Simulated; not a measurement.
Terminations of the (111) face of monoclinic HfO2 against the chemical potential of O. Δμ(O) runs from -5.19 eV (Hf-rich) to 0 (O-rich), a span set by the bulk's formation energy; reservoirs: hcp Hf, ½ O2(g). Values are surface energies in J/m², without vibrational terms. Labels give the top and bottom planes; other terminations than these are not in the comparison.

The numbers are results of PBE (plane waves to 420 eV, PAW), not measurements.

```tsv
Δμ(O) (eV)	2 O / 2 O (stoichiometric)	3 Hf / 3 Hf (excess 4 Hf)
-5.19	1.19	2.73
-4.15	1.19	4.06
-3.11	1.19	5.39
-2.08	1.19	6.72
-1.04	1.19	8.05
0.00	1.19	9.38
```
